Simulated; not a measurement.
Start of a relaxation of fluorite-type CoSi2 (1 1 1) on wurtzite AlN (0 0 1) (film strained to the substrate, started from cuts of the bulks and a machine-learned relaxation; slabs Al24N24 and Co9Si18, which can lie off the formulas), prepared with a machine-learned potential:

```
CELL_PARAMETERS angstrom
      6.26051     0.00000    -0.03092
      3.13025     5.42176    -0.09946
      1.18167    -0.83499    25.67328
ATOMIC_POSITIONS crystal
  Al 0.15393 0.11934 0.06304
  Al 0.66859 0.11542 0.06420
  Al 0.14765 0.60990 0.06429
  Al 0.64423 0.63624 0.06406
  Al 0.29446 0.31017 0.16242
  Al 0.79257 0.31526 0.16242
  Al 0.28964 0.81315 0.16242
  Al 0.79215 0.81301 0.16242
  N  0.13248 0.14019 0.13794
  N  0.63495 0.14143 0.13877
  N  0.13281 0.63732 0.13884
  N  0.62899 0.64345 0.13873
  N  0.34246 0.26465 0.04156
  N  0.82606 0.29759 0.04158
  N  0.31146 0.77996 0.04166
  N  0.82642 0.78251 0.04230
  Al 0.09729 0.17114 0.26003
  Al 0.59785 0.17112 0.25973
  Al 0.09745 0.67058 0.25974
  Al 0.59693 0.67148 0.25972
  Al 0.23627 0.36301 0.35664
  Al 0.73504 0.36290 0.35666
  Al 0.23648 0.86182 0.35665
  Al 0.73589 0.86247 0.35633
  N  0.07549 0.19072 0.33469
  N  0.57557 0.19072 0.33418
  N  0.07591 0.69050 0.33420
  N  0.57560 0.69034 0.33415
  N  0.27117 0.33128 0.23646
  N  0.77110 0.33263 0.23641
  N  0.26987 0.83258 0.23643
  N  0.77075 0.83214 0.23645
  Al 0.04042 0.22201 0.45276
  Al 0.54023 0.21976 0.45414
  Al 0.03765 0.72439 0.45392
  Al 0.54181 0.72271 0.45424
  Al 0.17049 0.42296 0.55205
  Al 0.67611 0.41276 0.55163
  Al 0.17996 0.91810 0.55189
  Al 0.67180 0.92103 0.56379
  N  0.01682 0.24393 0.52773
  N  0.51413 0.24161 0.52960
  N  0.01453 0.74967 0.52938
  N  0.51974 0.74275 0.52997
  N  0.21301 0.38478 0.43165
  N  0.71182 0.38345 0.43169
  N  0.21450 0.88249 0.43167
  N  0.71310 0.88326 0.43101
  Co 0.92556 0.34212 0.68675
  Co 0.60364 0.99471 0.66700
  Co 0.26011 0.67316 0.68530
  Co 0.88214 0.03249 0.80678
  Co 0.56927 0.72242 0.80752
  Co 0.22815 0.37647 0.80726
  Co 0.85399 0.75307 0.95096
  Co 0.52721 0.41273 0.92854
  Co 0.19097 0.07973 0.92906
  Si 0.96025 0.63889 0.64454
  Si 0.60694 0.34507 0.64819
  Si 0.25182 0.99914 0.64753
  Si 0.90959 0.01380 0.71291
  Si 0.58390 0.69083 0.71403
  Si 0.26251 0.33806 0.71290
  Si 0.90237 0.36425 0.77484
  Si 0.56730 0.03413 0.76461
  Si 0.23819 0.70120 0.77434
  Si 0.88620 0.71783 0.84929
  Si 0.55067 0.39090 0.83986
  Si 0.21376 0.05292 0.83984
  Si 0.86670 0.05864 0.89871
  Si 0.54674 0.73837 0.89939
  Si 0.19236 0.41468 0.89935
  Si 0.84845 0.37921 0.97040
  Si 0.46830 0.13482 0.97036
  Si 0.22601 0.75915 0.97061
```

The numbers are results of PBE (plane waves to 420 eV, PAW), not measurements. Spin–orbit coupling is left out; the runs are not spin-polarised. Its k-point mesh 5×5×1, Fermi–Dirac width 0.05 eV.

Held fixed: cell quantities a, b, gamma; free forces relaxed under 0.04 eV/Å.

What does it relax into, and how much energy is released?

The energy falls by 1.107 eV, and the end has space group P1.

```
CELL_PARAMETERS angstrom
      6.26050    -0.00004    -0.03264
      3.12993     5.42041    -0.16298
      1.17420    -1.13296    25.58300
ATOMIC_POSITIONS crystal
  Al 0.15603 0.11174 0.06373
  Al 0.67098 0.10751 0.06389
  Al 0.15191 0.60060 0.06386
  Al 0.64445 0.62692 0.06390
  Al 0.29252 0.30855 0.16226
  Al 0.78967 0.31463 0.16225
  Al 0.28632 0.81186 0.16226
  Al 0.78945 0.81168 0.16252
  N  0.13085 0.13702 0.13851
  N  0.63551 0.13638 0.13858
  N  0.13029 0.63284 0.13856
  N  0.62656 0.64169 0.13858
  N  0.34615 0.25488 0.04127
  N  0.82996 0.28669 0.04140
  N  0.31391 0.77100 0.04127
  N  0.83073 0.76980 0.03922
  Al 0.08977 0.17839 0.26079
  Al 0.59035 0.17850 0.26069
  Al 0.08998 0.67766 0.26069
  Al 0.58908 0.67887 0.26069
  Al 0.22324 0.37919 0.35918
  Al 0.72285 0.37814 0.35919
  Al 0.22420 0.87777 0.35921
  Al 0.72357 0.87825 0.35889
  N  0.06472 0.20369 0.33554
  N  0.56445 0.20378 0.33526
  N  0.06500 0.70380 0.33526
  N  0.56495 0.70325 0.33527
  N  0.26539 0.33597 0.23692
  N  0.76450 0.33797 0.23691
  N  0.26336 0.83711 0.23691
  N  0.76438 0.83703 0.23706
  Al 0.02406 0.24483 0.45673
  Al 0.52225 0.24270 0.45779
  Al 0.02123 0.74885 0.45786
  Al 0.52748 0.74369 0.45781
  Al 0.15163 0.45066 0.55478
  Al 0.65814 0.43802 0.55471
  Al 0.16410 0.94482 0.55474
  Al 0.65466 0.94761 0.56357
  N  0.99927 0.27002 0.53103
  N  0.49272 0.26675 0.53255
  N  0.99495 0.77971 0.53269
  N  0.50816 0.76445 0.53254
  N  0.19674 0.40634 0.43387
  N  0.69738 0.40209 0.43388
  N  0.20082 0.90276 0.43392
  N  0.69858 0.90349 0.43328
  Co 0.94870 0.31929 0.68372
  Co 0.61861 0.98387 0.66866
  Co 0.28554 0.65068 0.67593
  Co 0.90707 0.01933 0.80296
  Co 0.57555 0.69733 0.80269
  Co 0.24528 0.35881 0.80283
  Co 0.85818 0.74155 0.95975
  Co 0.53607 0.39979 0.92668
  Co 0.20058 0.06692 0.92696
  Si 0.96409 0.62891 0.64749
  Si 0.63750 0.31214 0.64677
  Si 0.28050 0.98365 0.64692
  Si 0.93620 0.99047 0.71040
  Si 0.60332 0.67049 0.71035
  Si 0.27936 0.32702 0.71056
  Si 0.91991 0.34301 0.77072
  Si 0.58529 0.01635 0.76598
  Si 0.25794 0.68038 0.76740
  Si 0.90047 0.69900 0.83477
  Si 0.56585 0.37267 0.83850
  Si 0.22723 0.03902 0.83860
  Si 0.87809 0.03505 0.89610
  Si 0.56332 0.72357 0.89591
  Si 0.19490 0.40721 0.89606
  Si 0.85454 0.33721 0.97157
  Si 0.44358 0.15673 0.97124
  Si 0.26180 0.74900 0.97130
```
